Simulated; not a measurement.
Given:

```
CsI
1.0
    4.54227     0.00000     0.00000
    0.00000     4.54227     0.00000
    0.00000     0.00000     4.64837
Cs I
1 1
Cartesian
  0.00000   0.00000   0.00000
  2.27113   2.27113   2.32419
```

No spin polarisation.

The values are results of r2SCAN (PAW; 500 eV plane waves; without spin-orbit coupling), not measurements. Settings: 7×7×7 k-points, 0.05 eV Fermi–Dirac smearing.

**Question.** What mean in-plane stress (compression positive) does the calculation give?

**Answer.** +0.4 GPa.

**Question.** Estimate the smallest direct gap.

**Answer.** 4.58 eV.

**Question.** Estimate the gap character.

**Answer.** Indirect, R → Γ.

With I present, leaving out spin-orbit coupling can change the band edges. The cells carry an imposed strain or load. Stability against distortions was not tested. The cell was made from CsI in the CsCl type structure (space group Pm-3m, No. 221) by this change: biaxial strain −1.47 %, plane normal [001], relaxed out of plane.
